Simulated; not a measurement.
```
Hf7B3N3
1.0
    8.69080     0.00000     0.00000
   -4.34540     7.52646     0.00000
    0.00000     0.00000    28.60000
B N Hf
12 12 28
Cartesian
 -1.44284   5.01406   9.05839
 -1.44789   7.53769   9.31542
  0.72623   1.28134   9.44843
  0.72451   3.76989   9.05839
  0.71832   6.26896   9.05839
  2.86691   2.54732   9.82005
  2.90638   5.01152   9.31542
  2.87262   7.51472   9.44843
  5.05131   1.20916   9.82005
  5.11799   3.76998   9.82005
 -3.59885   6.25686   9.44843
 -1.45849   2.50370   9.31542
 -0.72778   3.75214   9.03542
 -0.73207   6.28066   9.03542
 -2.90646   7.53195   9.36179
  1.42108   2.56265   9.38001
  1.45985   5.02012   9.03542
  3.57458   1.24700   9.56000
  3.63805   3.80727   9.56000
  3.63069   6.27755   9.36179
  1.41554   7.47582   9.38001
  5.82357   2.47218   9.56000
 -2.83662   5.01444   9.38001
 -0.72423   1.24341   9.36179
 -2.14086   5.30910  11.71451
  0.00000   0.00000  11.61051
  0.81801   3.01787  11.71451
  1.32285   6.72594  11.71451
  3.28697   1.13244  11.92410
  3.68263   4.11364  11.92410
  6.06660   2.28039  11.92410
 -2.55126   7.14714  14.15228
 -0.56857   1.74343  14.15228
  0.00000   5.01764  14.03229
  5.01112   0.66718  14.31521
  2.41764   2.85311  14.31521
  3.11983   6.16234  14.15228
  5.60745   4.00617  14.31521
 -1.86232   5.37604  16.75999
  0.00000   0.00000  16.73333
  0.62077   3.22562  16.75999
  1.24154   6.45125  16.75999
  3.10386   1.07521  16.77756
  3.72463   4.30083  16.77756
  6.20772   2.15042  16.77756
 -2.48309   7.16805  19.07293
 -0.62077   1.79201  19.07293
  0.00000   5.01764  19.06720
  4.96617   0.71681  19.08946
  2.48309   2.86722  19.08946
  3.10386   6.09285  19.07293
  5.58695   3.94243  19.08946
```

Level of theory: PBE+D3(BJ) (plane waves to 420 eV, PAW). Spin–orbit coupling is left out. Its k-point mesh 5×5×1, Fermi–Dirac width 0.05 eV. A dipole correction is on.

Question: Name the layers and their stacking, and give its binding and band alignment.

Answer: Hf-slab (√7×√7) on hBN (√12×√12), twisted by 169.1° (the planes next to the gap being B/N below and Hf above; layers strained to one cell, and the upper two Hf planes held in x and y); the local minimum reached from a spacing of 2.1 Å, and another start can end elsewhere.
```
Property                                                                                                                                                                  Result
----------------------------------------------------------------------------------  --------------------------------------------------------------------------------------------
step of the vacuum level across the stack (top less bottom)                                                                                                             +0.88 eV
in-plane strain of Hf-slab against the same thin slab relaxed alone                                                                                                       +4.2 %
interaction energy of the frozen layers (cost of deforming them left out)                                                                                           -96.6 meV/Å²
interaction energy without the D3 term at this geometry                                                                                                             -57.6 meV/Å²
work functions of the lower and upper faces                                                                                                                     3.39 and 4.27 eV
estimate of the barrier from a rigid shift of the sheet's edges                     withheld, since binding this strong or this close can mix the sheet's bands with the metal's
work function of the Hf-slab alone, on its face towards hBN                                                                                                              4.18 eV
electron barrier by the Schottky–Mott rule, from the layers frozen as in the stack                                                                                       2.52 eV
```
